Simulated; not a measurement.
Checking a run of the unnamed code on Cd (P-1, 2 atoms in the cell). The aim is a self-consistent single point with DFT, PBEsol, plane waves, PAW files made with PBE.

Input as run:

Unnamed-code input:
```yaml
crystal:
  lattice:
    - [2.958470, 0.000000, 0.000000]
    - [-1.479235, 2.562110, 0.000000]
    - [0.000000, 0.000000, 5.885930]
  atoms:
    - { symbol: Cd, position: [0.335446, 0.664838, 0.251209] }
    - { symbol: Cd, position: [0.664554, 0.335162, 0.748791] }
basis:
  ecutrho_ratio: 1
kpoints:
  mp_grid: { grid: [13, 13, 6] }
hamiltonian:
  xc: pbesol
  pseudopotentials: { paw: { folder: ./paw }, kind: paw }
scf:
  occupations: { method: cold, width: 0.01 Ry }
output:
  forces: true
  eigenvalues: true
  stress: true
```

The program printed (abridged):

```
WARN basis.ecutwfc = 420 eV, the default
Pseudopotentials: kind: paw
Pseudopotential: Cd, paw, valence charge 20
Crystal: 2 atoms, lattice volume = 44.615 Å³
Basis set: ecut = 420 eV, 847 PW (Γ), exchange–correlation on 32×32×60 points (8 copies of the dense FFT grid, shifted against one another)
Bands: 24, of which v1, the nominal top of the filled ones, is band 20 counted from 1 (19 counted from 0)
Symmetry: 2 space group operations
Space group: P-1 (ITA 2), of the structure as read, at distance tolerance 3.5e-5 Å
k-points: 508 of 1014
PAW frozen core: Cd, regenerated for the run's functional, and the local potential with it
Initial density: superposition of atomic densities (chi_scale 0.1, normalization cell)
Initial wavefunctions: pseudopotential atomic-orbital guess
Eigensolver: davidson
Functional: x = pbesol(κ = 0.804, μ = 0.12345679012345678), c = pbesol(β = 0.046)
SCF iter   1: F=—  HF=-16368.639480 eV  |F-HF|=—  |Δ(HF+E_count)|=         —  Δρ=3.18e-2  dr2=5.51e-1  ethr=3.10e-3  ⟨swp⟩=4.5  Hψ=43956  notcnv=0
all-band conjugate gradients solve this SCF's bands
preconditioner: auto → Kerker (q_TF=auto, 2.679 Å⁻¹)
SCF iter   2: F=—  HF=-16368.513013 eV  |F-HF|=—  |Δ(HF+E_count)|=   1.26e-1  S|Δr|=    0.00e0  Δρ=1.56e-2  dr2=1.36e-1  ethr=1.38e-3  ⟨swp⟩=3.0  Hψ=23355  notcnv=0  defer=33
   [... lines left out ...]
SCF iter   5: F=—  HF=-16368.474941 eV  |F-HF|=—  |Δ(HF+E_count)|=   2.41e-4  S|Δr|=    0.00e0  Δρ=2.45e-4  dr2=2.64e-5  ethr=1.59e-6  ⟨swp⟩=3.0  Hψ=22498  notcnv=0  defer=33
SCF iter   6: F=—  HF=-16368.474811 eV  |F-HF|=—  |Δ(HF+E_count)|=   1.30e-4  S|Δr|=    0.00e0  Δρ=6.55e-5  dr2=2.23e-6  ethr=6.60e-8  ⟨swp⟩=2.1  Hψ=21936  notcnv=0  defer=33
SCF iter   7: F=-16368.474812 eV  HF=-16368.474812 eV  |F-HF|=1.14e-8  |Δ(HF+E_count)|=   6.60e-7  S|Δr|=    0.00e0  Δρ=1.33e-5  dr2=7.04e-8  ethr=2.50e-10  ⟨swp⟩=3.3  Hψ=45114  notcnv=0
SCF 1 converged in 7 iterations: F = -16368.474812 eV  dr2 = 7.04e-8
Stability not checked (fill_not_monotonic)
Free energy (F): -16368.474812 eV
Internal energy: -16368.475267 eV  (E = F + TS)
E sigma→0 (E₀):  -16368.474964 eV
Entropy (-TS):   0.000455 eV (0.228 meV/atom)
Fermi energy:    13.768194 eV
--- Forces (eV/Å), atoms counted from 1 ---
  atom   1  Cd    -0.00406132     0.00214411    -0.01300236
  atom   2  Cd     0.00406132    -0.00214411     0.01300236
--- Stress (GPa, compression-positive) ---
       -2.058738       0.003279       0.000562
   [... lines left out ...]
  P = ⅓ Tr σ = -2.3589 GPa (-23.589 kbar)
  The stress holds the Pulay correction, which leaves out the density cutoff's part. Without it, at fixed plane waves, as pw.x and ABINIT print it …
```

Problem. Can these results be used? Check the input.

Solution. The run is not sound. The fault is a density cutoff or grid that is too coarse. The charge density holds wave vectors up to twice those of the orbitals (four times the energy cutoff), and augmentation charges need more still. To fix it, restore the density cutoff. The run converged in 7 iterations without an error; against the sound input the free energy goes down by 121 meV/atom, the pressure goes from -2.20 to -2.36 GPa and the largest force falls from 0.017 to 0.014 eV/Å, a small change in absolute terms but a marked one for forces this small. The full log also holds (shortened here): “WARN basis.ecutrho_ratio = 1 (ecutrho = 420 eV) is below the records' recommended cutoff”. At a fixed set of plane waves, without the program's Pulay estimate, the pressure is -2.47 GPa against -2.23 GPa.

An input that runs soundly differs in these lines (not the only fix; some lines may just follow from the change or write a value another way):
```diff
-basis:
-  ecutrho_ratio: 1
```

With that input, the run converged in 7 iterations: free energy E − TS (on the zero of these files) -16368.2318 eV; Fermi level (on the code's own zero) 13.74 eV; pressure -2.20 GPa; largest force (vector length) 0.017 eV/Å (DFT, PBEsol, plane waves, PAW files made with PBE).

On the sound input: the starting cell comes from a database of computed structures (which also holds hypothetical and non-ambient phases and stackings), without a prior relaxation at this level. Its atoms were displaced at random from the sites of space group no. 194. The unnamed code's pressure includes its estimate of the finite-basis (Pulay) stress.
